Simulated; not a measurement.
## PBE against r2SCAN: LaAlO3, holes 1.0×10^22 cm⁻³

Consider LaAlO3 in the cubic perovskite structure (space group Pm-3m, No. 221; a = 3.812 Å).

(Cell as relaxed with PBE.)

Levels (PAW): PBE (420 eV, no spin-orbit coupling); r2SCAN (500 eV, without spin-orbit coupling).

Each level relaxes its own structure.

| base | PBE | r2SCAN |
|---|---|---|
| volume per atom | 11.08 Å³ | 10.86 Å³ |
| lattice parameter a | 3.812 Å | 3.787 Å |
| band gap | 3.50 eV | 4.02 eV |

Now apply this change: holes 1.0×10^22 cm⁻³, on a uniform background at fixed cell. The runs are not spin-polarised, so a magnetic state of the holes in the O 2p bands was not tested.

| quantity | PBE | r2SCAN |
|---|---|---|
| Fermi level relative to the doped band's edge (positive inside the band; to 0.05 eV) | +0.20 eV | +0.20 eV |
| shift of the gap caused by the change | +0.46 eV | +0.45 eV |
| gap between the host's bands | 3.96 eV | 4.47 eV |
| gap character | indirect, R → Γ | indirect, R → Γ |

PBE's gap between the host's bands lies 0.516 eV below r2SCAN's; the two agree on the Fermi level from band edge and gap character. Neither level is exact; r2SCAN is the comparison here, not a measurement.

Charged cell with a jellium background: band edges are those of the host's band count, energies are not comparable with the neutral cell, and many-body gap narrowing is missing. No phonon test of stability was made. Many cubic perovskites are stable only at high temperature; tilts and polar distortions were not tested.
